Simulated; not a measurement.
Start of a relaxation of bcc W (1 1 0) on 3C silicon carbide (1 1 0) (film strained to the substrate, faces as cut), prepared with a machine-learned potential:

```yaml
crystal:
  lattice:
    - [3.09713, 0.00000, -0.02566]
    - [3.09713, 4.38000, -0.05672]
    - [1.84883, 1.27512, 24.95830]
  atoms:
    - { symbol: C, position: [0.94163, 0.24153, 0.04288] }
    - { symbol: C, position: [0.92227, 0.73165, 0.10438] }
    - { symbol: C, position: [0.90913, 0.21260, 0.16637] }
    - { symbol: C, position: [0.89193, 0.69557, 0.22820] }
    - { symbol: C, position: [0.87383, 0.17878, 0.28996] }
    - { symbol: C, position: [0.85662, 0.66236, 0.35194] }
    - { symbol: C, position: [0.83930, 0.14706, 0.41348] }
    - { symbol: C, position: [0.82159, 0.63145, 0.47644] }
    - { symbol: C, position: [0.80143, 0.12219, 0.53593] }
    - { symbol: C, position: [0.81116, 0.57955, 0.60549] }
    - { symbol: Si, position: [0.17622, 0.97755, 0.10447] }
    - { symbol: Si, position: [0.19083, 0.49199, 0.04231] }
    - { symbol: Si, position: [0.14267, 0.94485, 0.22801] }
    - { symbol: Si, position: [0.16000, 0.46185, 0.16632] }
    - { symbol: Si, position: [0.10723, 0.91190, 0.35164] }
    - { symbol: Si, position: [0.12431, 0.42819, 0.28993] }
    - { symbol: Si, position: [0.07357, 0.88035, 0.47497] }
    - { symbol: Si, position: [0.08994, 0.39637, 0.41376] }
    - { symbol: Si, position: [0.02890, 0.86471, 0.59960] }
    - { symbol: Si, position: [0.05559, 0.36710, 0.53809] }
    - { symbol: W, position: [0.50941, 0.84206, 0.68121] }
    - { symbol: W, position: [0.52063, 0.34250, 0.66375] }
    - { symbol: W, position: [0.97548, 0.33680, 0.76491] }
    - { symbol: W, position: [0.97128, 0.83775, 0.77088] }
    - { symbol: W, position: [0.44401, 0.81872, 0.86349] }
    - { symbol: W, position: [0.44346, 0.32049, 0.86114] }
    - { symbol: W, position: [0.92058, 0.29411, 0.95843] }
    - { symbol: W, position: [0.91664, 0.79966, 0.95301] }
```

All values below come from PBE (plane waves to 420 eV, PAW). No spin–orbit coupling; the runs are not spin-polarised. Its k-point mesh 12×7×1, Fermi–Dirac width 0.05 eV.

Held fixed: cell quantities a, b, gamma; free forces relaxed under 0.04 eV/Å.

Problem. What does it relax into, and how much energy is released?

Solution. The energy falls by 0.599 eV, and the end has space group P1.

```yaml
crystal:
  lattice:
    - [3.09708, -0.00009, -0.03086]
    - [3.09621, 4.37818, -0.15772]
    - [1.80486, 0.72661, 24.71391]
  atoms:
    - { symbol: C, position: [0.03350, 0.14548, 0.03663] }
    - { symbol: C, position: [0.98908, 0.65718, 0.10148] }
    - { symbol: C, position: [0.96261, 0.15309, 0.16236] }
    - { symbol: C, position: [0.93083, 0.65310, 0.22569] }
    - { symbol: C, position: [0.89984, 0.15291, 0.28785] }
    - { symbol: C, position: [0.86839, 0.65285, 0.35079] }
    - { symbol: C, position: [0.83726, 0.15283, 0.41296] }
    - { symbol: C, position: [0.80566, 0.65265, 0.47631] }
    - { symbol: C, position: [0.77091, 0.15681, 0.53714] }
    - { symbol: C, position: [0.75019, 0.64485, 0.60215] }
    - { symbol: Si, position: [0.24322, 0.90411, 0.09928] }
    - { symbol: Si, position: [0.26963, 0.40761, 0.03977] }
    - { symbol: Si, position: [0.18122, 0.90293, 0.22525] }
    - { symbol: Si, position: [0.21295, 0.40222, 0.16340] }
    - { symbol: Si, position: [0.11858, 0.90281, 0.35049] }
    - { symbol: Si, position: [0.14968, 0.40292, 0.28818] }
    - { symbol: Si, position: [0.05710, 0.90171, 0.47524] }
    - { symbol: Si, position: [0.08719, 0.40265, 0.41343] }
    - { symbol: Si, position: [0.98926, 0.90765, 0.59892] }
    - { symbol: Si, position: [0.02275, 0.40385, 0.53941] }
    - { symbol: W, position: [0.48718, 0.86852, 0.68353] }
    - { symbol: W, position: [0.50033, 0.35960, 0.67814] }
    - { symbol: W, position: [0.93489, 0.37613, 0.77186] }
    - { symbol: W, position: [0.93346, 0.87694, 0.77375] }
    - { symbol: W, position: [0.38682, 0.87621, 0.86672] }
    - { symbol: W, position: [0.38741, 0.37705, 0.86480] }
    - { symbol: W, position: [0.85180, 0.36705, 0.95512] }
    - { symbol: W, position: [0.85792, 0.85798, 0.96035] }
```
